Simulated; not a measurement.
**Response to strain in SnO2**

The reference is SnO₂ in the rutile structure (space group P4_2/mnm, No. 136; a = 4.7692 Å, c = 3.2120 Å). Axes: x, y, z lie along a, b, c of the conventional cell.

Strains are applied to the cell with a and b held fixed, and any free atomic positions relax.

Level of theory: PBEsol, PAW, 420 eV (without spin-orbit coupling).

```json
[
 {"case": "base", "volume per atom": "12.18 Å³", "band gap": "0.92 eV"},
 {"case": "uniaxial strain ε_zz = +0.60 %", "volume per atom": "12.25 Å³", "band gap": "…"},
 {"case": "uniaxial strain ε_zz = +1.20 %", "volume per atom": "12.32 Å³", "band gap": "…"},
 {"case": "uniaxial strain ε_zz = +1.80 %", "volume per atom": "12.40 Å³", "band gap": "…"},
 {"case": "uniaxial strain ε_zz = +2.40 %", "volume per atom": "12.47 Å³", "band gap": "0.59 eV"},
 {"case": "uniaxial strain ε_zz = +3.00 %", "volume per atom": "12.54 Å³", "band gap": "…"}
]
```

Q: What belongs in the blanks?

A: 
- uniaxial strain ε_zz = +0.60 %, band gap: 0.84 eV
- uniaxial strain ε_zz = +1.20 %, band gap: 0.75 eV
- uniaxial strain ε_zz = +1.80 %, band gap: 0.67 eV
- uniaxial strain ε_zz = +3.00 %, band gap: 0.51 eV

Whether these cells are dynamically stable was not tested.
